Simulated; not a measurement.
## Response to strain in ZnCu2SnS4

Consider ZnCu₂SnS₄ (space group I-4, No. 82; a = 5.468 Å, c = 10.935 Å). Axes: x, y, z lie along a, b, c of the conventional cell.

Strains are applied to the cell and any free atomic positions relax; under biaxial strain the out-of-plane vector relaxes too.

Method: PBE/PAW, no SOC.

Notes on the quantities. energy relative to the base: free energy F; pressure: mean of the normal stresses, compression positive.

| variant | energy relative to the base | pressure | volume per atom |
|---|---|---|---|
| base | 0 meV/atom | 0.0 GPa | 20.44 Å³ |
| biaxial strain +0.75 %, plane normal [001], relaxed out of plane | +0.6 meV/atom | -0.4 GPa | 20.56 Å³ |
| biaxial strain +1.50 %, plane normal [001], relaxed out of plane | +2.3 meV/atom | -0.8 GPa | 20.67 Å³ |
| biaxial strain +2.25 %, plane normal [001], relaxed out of plane | +5.0 meV/atom | -1.1 GPa | 20.78 Å³ |

Whether these cells are dynamically stable was not tested. All final runs are without spin polarisation.
